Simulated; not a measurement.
Start from BN in the wurtzite structure (space group P6_3mc, No. 186; a = 2.5545 Å, c = 4.2246 Å). Axes: x lies along a and z along c of the hexagonal cell.

Level of theory: PBE, spin-orbit coupling left out.

Strains are applied to the cell and any free atomic positions relax.

One change was made to it. Results:

The shortest interatomic distance increases by 0.003 Å (1.567 Å → 1.570 Å); the smallest direct gap decreases by 0.335 eV to 7.90 eV; the pressure (mean of the normal stresses, compression positive) goes from zero to -82.4 kbar; the valence-band top at Γ (three highest levels, from the VBM) becomes 0.00, -0.14, -0.28 eV (base: 0.00, 0.00, -0.26 eV).

Problem. Which of these changes matches the shifts?
A) uniaxial strain ε_xx = +3.00 %
B) uniaxial strain ε_xx = +0.60 %
C) uniaxial strain ε_xx = +1.20 %
D) uniaxial strain ε_xx = +1.80 %
E) uniaxial strain ε_xx = +2.40 %

Solution. E, uniaxial strain ε_xx = +2.40 %. For comparison, the valence-band top at Γ in the other runs: uniaxial strain ε_xx = +1.80 % gives 0.00, -0.11, -0.28 eV; uniaxial strain ε_xx = +3.00 % gives 0.00, -0.17, -0.29 eV; uniaxial strain ε_xx = +1.20 % gives 0.00, -0.08, -0.27 eV; uniaxial strain ε_xx = +0.60 % gives 0.00, -0.04, -0.27 eV.

Stability against distortions was not tested.
